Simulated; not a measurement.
DFT, PBE, plane waves, the program's default PAW files: Ru(0001) slab of 4 layers, 3x3, atoms displaced (Ru36), unrelaxed, 36 atoms. Basis and mesh were picked for this test and aren't claimed converged.

| Quantity | Result |
|---|---|
| cell | 8.12, 8.12, 20.42 Å; 90, 90, 60° |
| distance to the nearest atom | 2.57 to 2.67 Å |
| task | single point |
| k mesh | 4×4×1 |
| hamiltonian.xc | pbe |
| kind of files | paw |
| scf.occupations.method | fermi_dirac |
| scf.occupations.width | 0.1 eV |
| output.forces | true |
| memory maximum (--max-ram) | 200GiB |
| accuracy | medium (default) |
| basis.precision | auto (default) |
| basis.xc_grid | 2 (default) |
| scf.eigensolver.kind | auto (default) |
| scf.convergence.dr2_threshold | 1e-07 (default) |
| scf.lower_state_search | light (default) |
| k-points after symmetry | 10 |
| bands at the start | 346 |
| electrons | 576 |
| plane waves at Γ | 22791 |
| cutoff (eV) | 420 |
| FFT grid | 60×60×144 |
| symmetry operations | 1 |

Settings of this run: scf.mixing.algorithm = auto, scf.mixing.preconditioner = none; 32 threads.

```tsv
iteration	dr2 (eV)	Hψ
1	3.55e0	13386
2	1.35e3	8004
3	1.46e1	6842
4	1.10e0	4194
5	1.47e-1	4556
6	5.31e-2	4007
7	3.36e-2	4959
8	5.81e-3	4221
9	8.88e-3	5022
10	7.42e-3	4714
11	6.55e-4	3480
12	7.16e-3	4934
13	1.18e-3	3600
14	1.58e-4	4020
15	2.57e-4	4691
16	2.30e-5	3466
17	4.89e-5	4663
18	4.80e-5	4113
19	7.52e-6	3671
20	3.37e-6	4239
21	7.74e-6	4459
22	5.89e-6	3515
23	3.35e-7	3460
24	1.32e-7	4263
25	2.95e-7	10264
26	2.16e-7	3546
27	4.36e-8	8538
```

It converged after 27 SCF iterations (all cycles of the run, searches included).

Task: The cycle is slow. Which setting should be changed?

Result: One answer among several that fit: scf.mixing.preconditioner = auto (default) (9 SCF iterations (all cycles of the run, searches included)), all else kept; the first takes 20 s against 47 s on an otherwise empty node (Arm Neoverse V2). The other changes of this size gave: scf.mixing.preconditioner = kerker (45). The first change moves the result by: energy under 0.001 meV/atom, forces (largest component) 0.026 meV/Å.

Keys are those of the program.
